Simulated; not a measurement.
Consider interstitial Be in silicon, charge state +2. The step: one Be atom jumps by itself; the atom moves 2.36 Å along (0.25, -0.25, -0.25) of the unit cell; the moving atom starts with neighbours 4 Si at 2.42, 3 Si at 2.74, 3 Si at 2.75 Å and ends with 4 Si at 2.42, 3 Si at 2.74, 3 Si at 2.75 Å. A PBE band (plane-wave PAW, a 2×2×2 k-point mesh shifted by half a step, 64 host sites, 22 SCF runs with any check of the saddle's order, static, no finite-size correction) gives a forward barrier of 0.061 eV. The saddle point's order was not checked, and it lies on a symmetry element of the cell, where a band can be held. The charge state is imposed; whether it is stable for some Fermi level was not computed. Sites that were not tried may lie lower.

Single points at the band's start and saddle point can refine it. Rough cost of one point, in units of the band's mean SCF on the same machine:

```tsv
Level	Cost of one point
PBE, a 3×3×3 k-point mesh shifted by half a step	about 3
r2SCAN at 500 eV, a 2×2×2 k-point mesh shifted by half a step	under 2
```

### Question
Which of these move the barrier by more than 0.1 eV, and how far does each move it?

### Answer
Not one does. PBE, a 3×3×3 k-point mesh shifted by half a step: 0.00 eV; r2SCAN at 500 eV, a 2×2×2 k-point mesh shifted by half a step: -0.06 eV. Each functional is compared with PBE at the same k-points.

The program is a code for electronic structure.
